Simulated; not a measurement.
TiS: response to strain

Start from TiS (space group R-3m, No. 166; a = 3.393 Å, c = 26.424 Å (hexagonal axes)). Axes: x lies along a and z along c of the hexagonal cell.

Strains are applied to the cell and any free atomic positions relax; under biaxial strain the out-of-plane vector relaxes too. At −2.07 % the crystal relaxes into a different branch of the structure: c/3 jumps to 9.16 Å, against 8.81 Å in the base, and the in-plane stress is tensile although the strain is compressive. That row therefore doesn't continue the elastic response of the others.

Computed with an electronic-structure code, PBEsol, PAW, cutoff 420 eV, scalar-relativistic without spin-orbit coupling.

Notes on the quantities. energy relative to the base: free energy F; pressure: mean of the normal stresses, compression positive.

| change | energy relative to the base | pressure | volume per atom |
|---|---|---|---|
| base | 0 meV/atom | 0.0 GPa | 14.63 Å³ |
| biaxial strain −2.07 %, plane normal [001], relaxed out of plane | +6.5 meV/atom | -0.7 GPa | 14.59 Å³ |
| biaxial strain −0.90 %, plane normal [001], relaxed out of plane | ? | 1.2 GPa | ? |
| biaxial strain +2.30 %, plane normal [001], relaxed out of plane | ? | -3.0 GPa | 15.01 Å³ |
| isotropic strain +0.86 % | +4.3 meV/atom | -3.5 GPa | 15.01 Å³ |

Q: Some entries are withheld; estimate them.

A: 
- biaxial strain −0.90 %, plane normal [001], relaxed out of plane, energy relative to the base: +1.5 meV/atom
- biaxial strain −0.90 %, plane normal [001], relaxed out of plane, volume per atom: 14.49 Å³
- biaxial strain +2.30 %, plane normal [001], relaxed out of plane, energy relative to the base: +9.6 meV/atom

Without a gap, meshes like the base's 16×16×16 leave anisotropic stresses uncertain by several tenths of a GPa, and small strain energies with them. No phonon test of stability was made. All final runs are without spin polarisation.
